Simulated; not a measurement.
The reference is YN in the rock salt structure (space group Fm-3m, No. 225; a = 4.8562 Å). Axes: x, y, z lie along the cube axes.

Method: PBEsol, spin-orbit coupling left out.

Before the change:

* **Band gap**: 0.08 eV
* **Pressure**: 0.0 GPa

It is then changed as follows: a pure shear with ε_xy = ε_yx = 0.0143, atoms relaxed at fixed cell.

### Question
How does this affect the band gap, energy relative to the base and pressure?

### Answer
The band gap changes from 0.08 eV to zero; the energy rises by 4.6 meV/atom; the pressure (mean of the normal stresses, compression positive) stays 0.0 GPa.

The cells carry an imposed strain or load. No phonon test of stability was made. All final runs are without spin polarisation. The zero or small gap of YN can change with the level of theory.
